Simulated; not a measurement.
# rock-salt TaN (1 1 1) on 3C silicon carbide (1 1 1) (film strained to the substrate, started from cuts of the bulks and a machine-learned relaxation)

A periodic stack without vacuum, rock-salt TaN (1 1 1) on 3C silicon carbide (1 1 1) (film strained to the substrate, started from cuts of the bulks and a machine-learned relaxation): substrate slab C6Si6, film N4Ta4, surface cells [[0, -1], [1, -1]] and [[1, 0], [0, 1]], film strained by -0.8 and -0.8 %, outermost planes Si/C and N/Ta as cut, which need not be the usual terminations and can put a slab off its formula.

The start was prepared with a machine-learned potential, and the result is one local minimum, with the in-plane cell held and forces under 0.04 eV/Å; the film can end far from its bulk form.

Calculation: PBE (plane waves to 420 eV, PAW). Scalar-relativistic, without spin–orbit coupling; the runs are not spin-polarised; PBE gaps are too small against experiment. Its k-point mesh 12×12×1, Fermi–Dirac width 0.05 eV.

| Property | Result |
|---|---|
| interface area | 8.3 Å² |
| period | 25.79 Å |
| gaps between the outermost planes at the two interfaces | 1.87 and 2.08 Å |
| Si–Ta contacts across the interfaces within 1.22 times the sum of covalent radii | 3, mean 2.74 Å |
| C–Ta contacts across the interfaces within 1.22 times the sum of covalent radii | 2, mean 2.61 Å |
| estimate of the barrier | withheld, since the two interfaces are unlike |
| slope of the mean potential energy in the substrate (set up by the two unlike interfaces of this short periodic stack; it depends on the slab thicknesses and is no property of a single junction) | +16.2 MV/cm × e |

```yaml
crystal:
  lattice:
    - [3.09452, 0.00164, 0.12742]
    - [1.54810, 2.68248, 0.00752]
    - [0.46399, -0.34462, 25.84233]
  atoms:
    - { symbol: C, position: [0.07325, 0.96960, 0.06467] }
    - { symbol: C, position: [0.34128, 0.33559, 0.16244] }
    - { symbol: C, position: [0.60901, 0.70174, 0.26067] }
    - { symbol: C, position: [0.87694, 0.06778, 0.35879] }
    - { symbol: C, position: [0.14552, 0.43356, 0.45671] }
    - { symbol: C, position: [0.41333, 0.79949, 0.55371] }
    - { symbol: Si, position: [0.75608, 0.62812, 0.04031] }
    - { symbol: Si, position: [0.02345, 0.99443, 0.13906] }
    - { symbol: Si, position: [0.29162, 0.36036, 0.23709] }
    - { symbol: Si, position: [0.55961, 0.72638, 0.33521] }
    - { symbol: Si, position: [0.82772, 0.09240, 0.43339] }
    - { symbol: Si, position: [0.09483, 0.45875, 0.53182] }
    - { symbol: N, position: [0.69770, 0.15720, 0.62636] }
    - { symbol: N, position: [0.97323, 0.51955, 0.71341] }
    - { symbol: N, position: [0.24183, 0.88527, 0.81115] }
    - { symbol: N, position: [0.50952, 0.25144, 0.91000] }
    - { symbol: Ta, position: [0.34819, 0.83197, 0.65105] }
    - { symbol: Ta, position: [0.60653, 0.20291, 0.76378] }
    - { symbol: Ta, position: [0.87759, 0.56745, 0.85784] }
    - { symbol: Ta, position: [0.14313, 0.93461, 0.95979] }
```
